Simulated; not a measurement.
Run on a (100) slab of ZnO (cut from a parent of space group no. 186; 12 atoms in the cell): self-consistent single point.

Level of theory: PBE (plane waves, PAW).

```
ZnO
1.0
    3.27985     0.00000     0.00000
    0.00000     5.25464     0.00000
    0.00000     0.00000    23.50400
Zn O
6 6
Direct
  0.41667   0.50000   0.42018
  0.41667   0.00000   0.34037
  0.91667   0.50000   0.53991
  0.91667   0.00000   0.46009
  0.41667   0.50000   0.65963
  0.41667   0.00000   0.57982
  0.41667   0.37901   0.34037
  0.41667   0.87901   0.42018
  0.91667   0.37901   0.46009
  0.91667   0.87901   0.53991
  0.41667   0.37901   0.57982
  0.41667   0.87901   0.65963
```

Reference input (self-consistent single point, DFT, PBE, plane waves, default PAW files): kpoints.mp_grid.grid = 7 4 1; hamiltonian.xc = pbe; hamiltonian.pseudopotentials = {kind: paw} (the program's default PAW files); scf.occupations.method = cold; scf.occupations.width = 0.136 eV; efield.axis = 3; efield.dipole_correction = true. This run's input differs from it in these lines:

```diff
@@ -30,4 +30,4 @@
   occupations:
-    method: cold
-    width: 0.136
+    method: methfessel_paxton
+    width: 0.05
 output:
```

Output, abridged:

```
SCF iter   1: F=—  HF=-23314.923445 eV  |F-HF|=—  |Δ(HF+E_count)|=         —  Δρ=3.70e-3  dr2=2.73e-2  ethr=1.77e-3  p=-0.000 e·Å  D=-2.91e-8 V/Å  ΔV_dip=0.00 eV  dr2_dipole=2.85e-7  V_vac-E_F(+/−)=5.15/5.15 eV  ⟨swp⟩=8.2  Hψ=3687  notcnv=0  defer=17
all-band conjugate gradients solve this SCF's bands
efield: sawtooth ramp at fractional position 0.9500 (placed from the atoms, in the widest stretch of the axis that holds none …
   [... lines left out ...]
SCF iter   9: F=—  HF=-23314.928132 eV  |F-HF|=—  |Δ(HF+E_count)|=   1.05e-6  S|Δr|=    0.00e0  Δρ=8.70e-6  dr2=2.05e-7  ethr=1.79e-9  p=0.000 e·Å  D=5.42e-7 V/Å  ΔV_dip=-0.00 eV  dr2_dipole=9.64e-12  V_vac-E_F(+/−)=5.19/5.19 eV  ⟨swp⟩=2.2  Hψ=1214  [...]
SCF iter  10: F=-23314.928132 eV  HF=-23314.928132 eV  |F-HF|=2.15e-7  |Δ(HF+E_count)|=   4.90e-7  S|Δr|=    0.00e0  Δρ=1.79e-6  dr2=6.12e-9  ethr=9.26e-11  p=-0.000 e·Å  D=-6.15e-9 V/Å  ΔV_dip=0.00 eV  dr2_dipole=9.24e-13  V_vac-E_F(+/−)=5.19/5.19 [...]
SCF 1 converged in 10 iterations: F = -23314.928132 eV  dr2 = 6.12e-9
Stability not checked (fill_not_monotonic)
Free energy (F): -23314.928132 eV
Internal energy: -23314.926897 eV  (E = F + TS)
E sigma→0 (E₀):  -23314.927824 eV
Entropy (-TS):   -0.001235 eV (-0.103 meV/atom)
Fermi energy:    -0.566582 eV
Dipole field:    D = 0.000001 V/Å  (p = 0.000002 e·Å, saw-weighted, corrected)
Work function:   Φ+ = 5.1892 eV   Φ− = 5.1892 eV
Levels:          The Fermi level and band energies are counted from a zero that moves with the ramp; work functions are not
--- Forces (eV/Å), atoms counted from 1 ---
   [... lines left out ...]
  atom   6  Zn    -0.00000000    -0.64440495     0.97256122
  atom   7  O     -0.00000000    -1.46933128     0.12466828
  atom   8  O     -0.00000000    -0.20760629    -0.62832263
  atom   9  O     -0.00000000    -0.00618209     0.45345360
  atom  10  O     -0.00000000    -0.00619124    -0.45345223
  atom  11  O     -0.00000000    -0.20759463     0.62831507
  atom  12  O     -0.00000000    -1.46933786    -0.12466979
```

The run converged in 10 iterations. Against the reference run the free energy stays essentially unchanged (within 1 meV/atom) and the largest force goes from 2.250 to 2.284 eV/Å.

The starting cell comes from a database of published, mostly measured structures (it also holds non-ambient and calculated ones), without a prior relaxation at this level. The slab is cut from that crystal, and its faces are unrelaxed. The cut leaves each surface atom only two of its four bonds, unlike the usual, more stable (100) termination, which breaks one bond per surface atom, so the missing gap and the work function don't describe the usual ZnO(100) surface. Its lattice was rescaled in the plane by a random factor within 2.5 % of one. Spin polarisation is off, though cut faces can carry moments; the slab shows no gap. Forces in this geometry exceed 1 eV/Å.

Keys are those of the program.
